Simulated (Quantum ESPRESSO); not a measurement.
## One base run on LiGa3 (I4/mmm, 4 atoms in the cell) and variants with one to three settings moved

```yaml
crystal:
  lattice:
    - [1.98920, -1.98920, 4.07211]
    - [1.98920, 1.98920, 4.07211]
    - [-1.98920, -1.98920, 4.07211]
  atoms:
    - { symbol: Li, position: [0.00000, 0.00000, 0.00000] }
    - { symbol: Ga, position: [0.50000, 0.25000, 0.75000] }
    - { symbol: Ga, position: [0.50000, 0.75000, 0.25000] }
    - { symbol: Ga, position: [0.00000, 0.50000, 0.50000] }
```

Base run A: PBEsol, PseudoDojo standard norm-conserving (PBESOL) pseudopotentials in Quantum ESPRESSO, self-consistent single point.

Its settings: ecutwfc = 80 Ry; occupations = smearing; smearing = fd; degauss = 0.0036749 Ry; potentials = {Li: Li.upf, Ga: Ga.upf}; K_POINTS = automatic 8 8 8 0 0 0; conv_thr = 1e-10 Ry.

The starting cell comes from a database of computed structures (which also holds hypothetical and non-ambient phases and stackings), without a prior relaxation at this level.

ΔF is the free energy per atom less that of run A. 

Runs:
- B: degauss: 0.0036749 Ry → 0.0073499 Ry
- C: K_POINTS: automatic 8 8 8 0 0 0 → automatic 5 5 5 0 0 0
- D: ecutrho: default → 640 Ry
- E: mixing_beta: default → 0.5
- F: occupations: smearing → tetrahedra; smearing: fd → default; degauss: 0.0036749 Ry → default

| run | ΔF (meV/atom) | pressure (GPa) | k-points |
|---|---|---|---|
| A | 0.00 | -0.20 | 59 |
| B | -3.4 | -0.18 | 59 |
| C | 27.3 | -0.63 | 18 |
| D | 0.00 | -0.20 | 59 |
| E | 0.00 | -0.20 | 59 |
| F | 2.8 | -0.44 | 59 |

Run F against A: The free energy goes up by 2.8 meV/atom and the pressure goes from -0.20 to -0.44 GPa. Run C shows a strong dependence on the k-mesh, and no mesh denser than 8 8 8 was run, so part of this change may be mesh error.

Run B against A: The free energy falls by 3.4 meV/atom and the pressure moves little (-0.20 to -0.18 GPa).
